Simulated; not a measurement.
For cubic perovskite BaZrO3, PBE-D3(BJ) (plane waves, PAW) gives:

| Item | Value |
|---|---|
| lattice parameter a | 4.203 Å |
| bulk modulus | 155 GPa |

Q: What does Hartree–Fock (PAW) give for the same quantities?

A: 
- lattice constant a: 4.230 Å (goes up by 0.6 %)
- bulk modulus: 171 GPa (goes up by 10 %)

For comparison: lattice constant a 4.191 Å (measured, temperature not stated, not corrected to a static lattice; as tabulated in Evaestov et al. (2010), arXiv:1010.1170); bulk modulus 189 GPa (measured, temperature not stated, no zero-point or thermal correction; as tabulated in Sepliarsky et al. (2023), arXiv:2212.03924).

Changes are worked out from the printed values.

Unless a cell is named, each level is at its own relaxed cell (PBE-D3(BJ) 14.85, Hartree–Fock 15.14 Å³/atom).

The program's density-functional and Hartree–Fock values are scalar-relativistic unless marked +SOC, with PAW data made under PBE.
